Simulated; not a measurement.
# Effect of biaxial strain +0.83 %, plane normal [111], relaxed out of plane on BeSe

Base system: BeSe in the zinc blende structure (space group F-43m, No. 216; a = 5.129 Å). Axes: x, y, z lie along the cube axes.

Now apply this change: tensile biaxial strain of 0.83 % in the plane normal to [111], as in epitaxy on a mismatched substrate; the out-of-plane cell vector and the atoms relax.

Computed with PBEsol, PAW, 420 eV (no spin-orbit coupling). k-mesh 11×11×11 (Γ-centred); smearing 0.05 eV (Fermi–Dirac).

The volume per atom increases by 0.223 Å³ (16.86 Å³ → 17.09 Å³) and the shortest interatomic distance stays 2.221 Å. The energy rises by 1.4 meV/atom and the pressure (mean of the normal stresses, compression positive) goes from zero to -1.02 GPa. The band gap decreases by 0.033 eV to 2.43 eV and the gap character amounts to indirect, Γ → F. The hole mass is 0.15 mₑ out of plane, 1.0 mₑ in plane (at Γ) and the valence-band top at Γ (three highest levels, from the VBM) changes from 0.00, 0.00, 0.00 eV to 0.00, -0.09, -0.09 eV. The out-of-plane strain is -0.34 % and the ratio −ε⊥/ε∥ is 0.41. The mean in-plane stress (compression positive) amounts to -1.5 GPa.

Final structure (turned so that z lies along the plane normal):

```
BeSe
1.0
    3.65679     0.00000     0.00000
    1.82839     3.16687     0.00000
    1.82839    -1.05562     2.95112
Be Se
1 1
Direct
  0.00090   0.99955   0.99864
  0.49910   0.25045   0.75136
```

Masses are band curvatures over ±0.01 Å⁻¹ around the edge. No phonon test of stability was made. k-point labels follow each cell's own Brillouin zone.
